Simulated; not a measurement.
A set of related cells and their band gap.

Cell A: LiNbO3 (R3c), 10 atoms in the cell; spin state with PBE: run without spin, k-point mesh 8×8×8 on the run's own vectors.
Space group R3c, hexagonal axes (No. 161); a = 5.1899 Å, b = 5.1899 Å, c = 14.0145 Å, α = 90.00°, β = 90.00°, γ = 120.00°

| atom | site | symmetry | x | y | z |
|---|---|---|---|---|---|
| Li | 6a | 3. | 0.0000 | 0.0000 | 0.2193 |
| Nb | 6a | 3. | 0.0000 | 0.0000 | 0.0005 |
| O | 18b | 1 | 0.0088 | 0.3806 | 0.2710 |
(The calculation used a cell of 10 atoms; values per cell refer to that cell.)

Cell B: LiTaO3 (R3c), 10 atoms in the cell, k-point mesh 8×8×8 on the run's own vectors.
```
LiTaO3
1.0
   -2.59574     4.49595     0.00000
   -5.19148     0.00000     0.00000
   -2.59574     1.49865     4.64020
Li Ta O
2 2 6
Direct
  0.71810   0.71810   0.84571
  0.21810   0.21810   0.34571
  0.00017   0.00017   0.99948
  0.50017   0.50017   0.49948
  0.77386   0.13805   0.70646
  0.13805   0.38163   0.70646
  0.38163   0.77386   0.70646
  0.63805   0.27386   0.20646
  0.88163   0.63805   0.20646
  0.27386   0.88163   0.20646
```

Computed with an electronic-structure code (plane waves, PAW), the program's default PAW set, cutoff 420 eV, 500 eV for r2SCAN. The structures are at rest with PBE; other levels are single points on them. HSE06 runs on coarser k-point meshes, which give the PBE gaps of the finer ones within 0.03 eV. Neutral cells; Fermi-Dirac smearing of at most 0.05 eV in the solids, energies taken to zero width. The lattices are those relaxed with PBE, so at other levels the solids can be strained, which adds to the spread. No structure search was made; lower ones may exist. The runs are scalar-relativistic, without spin-orbit coupling. The d electrons get no Hubbard U. A dispersion term ran beside these levels; it doesn't touch the electrons. Gaps are highest filled to lowest empty Kohn-Sham level on the run's k-point mesh, states of defects and surfaces included; edges off the mesh make the true gap smaller, and under 0.08 eV counts as none.

Problem. What does HSE06 give for the band gap of each cell (eV)?

Solution. 
```tsv
system	HSE06
A	4.98
B	5.30
```

With HSE06 the value of B exceeds that of A by 0.32 eV.

Problem. And at the other levels?

Solution. 
```json
[
 {"system": "A", "PBE": "3.54 (indirect)", "r2SCAN": "3.95 (indirect)"},
 {"system": "B", "PBE": "3.80 (direct)", "r2SCAN": "4.23 (direct)"}
]
```

With PBE the value of B exceeds that of A by 0.26 eV. With r2SCAN the value of B exceeds that of A by 0.28 eV.

The program is a first-principles code.
